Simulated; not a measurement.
```xyz
19
Lattice="20.0000 0.0000 0.0000 0.0000 19.5000 0.0000 0.0000 0.0000 2.4358" Properties=species:S:1:pos:R:3 pbc="T T T"
Co     5.7837     9.7500     0.0000
Co     7.0645     7.7648     0.0000
Co     7.0645    11.7352     0.0000
Co     7.8889     5.8316     1.2179
Co     7.8583     9.7500     1.2179
Co     7.8889    13.6684     1.2179
Co     9.2393     7.7269     1.2179
Co     9.2393    11.7731     1.2179
Co    10.0269     5.7701     0.0000
Co    10.0228     9.7500     0.0000
Co    10.0269    13.7299     0.0000
Co    11.4181     7.7303     0.0000
Co    11.4181    11.7697     0.0000
Co    12.1686     5.8101     1.2179
Co    12.2020     9.7500     1.2179
Co    12.1686    13.6899     1.2179
Co    13.5568     7.7567     1.2179
Co    13.5568    11.7433     1.2179
Co    14.2825     9.7500     0.0000
```

Computed with PBE (plane waves to 420 eV, PAW). Mesh 1×1×26. Collinear spin, started with parallel moments, and moments remain. Isolated but for its images some 11 Å away. A model structure. Only distortions within the start's symmetry and period were free. No Hubbard term is applied. Fermi–Dirac width 0.05 eV. Buckling under compression is shut out by symmetry and the short period.

Say what this body is, and give its properties.

Bare Co wire along [11-20], 19 atoms a period. An idealised model, cut from the bulk lattice.
largest distance between nuclei across the axis: 8.95 Å
energy over the bulk Co: +663 meV/atom
net spin moment: 32.71 μB a period
PBE gap: none (under 0.01 eV)
work function (PBE): 4.53 eV
axial stiffness dF/dε: 255 nN
